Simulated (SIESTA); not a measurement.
Band structure of PdIn (P1, 2 atoms in the cell).

```xyz
2
Lattice="3.2500 0.0000 0.0000 0.0000 3.2500 0.0000 0.0000 0.0000 3.2500" Properties=species:S:1:pos:R:3 pbc="T T T"
In     1.6292     1.6197     1.6038
Pd    -0.0042     0.0053     0.0212
```

Computed with GGA PBE, numerical atomic orbitals DZP, PseudoDojo PBE standard norm-conserving potentials (rewritten from UPF to PSML) in SIESTA 5.4.2.

Settings: XC.functional = GGA; XC.authors = PBE; potentials = PseudoDojo PBE standard; PAO.BasisSize = DZP; PAO.EnergyShift = 0.01 Ry; MeshCutoff = 300 Ry; kgrid.MonkhorstPack = 8 8 8; OccupationFunction = MP; OccupationMPOrder = 0; ElectronicTemperature = 1578.21 K; MaxSCFIterations = 150; SCF.Mixer.Method = Broyden; SCF.Mixer.Weight = 0.1; SCF.Mixer.History = 8.

The starting cell has typed, rounded lattice constants, without a prior relaxation at this level. Its atoms were displaced at random from the sites of space group no. 221. Spin polarisation is off. Values carry the incompleteness of an atom-centred basis.

Levels in eV from the Fermi level, bands 12 to 17:
```
point     12     13     14     15     16    17
-----  -----  -----  -----  -----  -----  ----
Γ      -3.86  -2.30  -2.30  -2.30   4.60  4.60
X      -3.81  -3.29  -3.29  -2.37  -1.08  9.81
M      -2.71  -2.71  -2.27  -2.27  -1.70  1.57
R      -4.94  -1.66  -1.66   0.27   4.04  4.04
```

Bands cross the Fermi level along this path, so the cell is metallic at this level.

Higher empty bands are left out: an atom-centred basis made for the valence describes them poorly.
